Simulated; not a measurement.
Computed paths: interstitial H in silicon strained by +1.5 % along x and y, z held, charge state -1

System: interstitial H in silicon strained by +1.5 % along x and y, z held (charge state -1). These are PBE, PAW (plane waves to 420 eV) values and carry that method's errors.

Cell of 64 host sites held at the strained lattice (strain from the relaxed PBE one, atoms relaxed); a 2×2×2 k-point mesh shifted by half a step; Fermi-Dirac width 0.01 eV, spin-restricted; finite-size errors left in. No zero-point or tunnelling terms. The charge state is imposed; whether it is stable for some Fermi level was not computed. Sites that were not tried may lie lower.

Barriers: single points on a 3×3×3 k-point mesh shifted by half a step at the bands' geometries.

| Route | Start site over the lowest site run (eV) | Hop (Å) | Forward barrier (eV) | Backward barrier (eV) | Neighbours at the start | Neighbours at the saddle | Saddle order | Forward, on the band's own sampling (eV) |
|---|---|---|---|---|---|---|---|---|
| H moves alone to another site (a rearrangement that moves the defect's centre by under 1 Å) | 0.00 | 0.54 | 0.06 | 0.06 | Si at 1.70 Å | 2 Si at 2.06, 2 Si at 2.55, Si at 2.59 Å | not checked, on a symmetry element | 0.06 |

Paths come from CI-NEB runs.  A band can be held on a symmetry element, so unchecked saddle points there may be too high.

The whole set of runs took around 1.7 core-hours (rough).
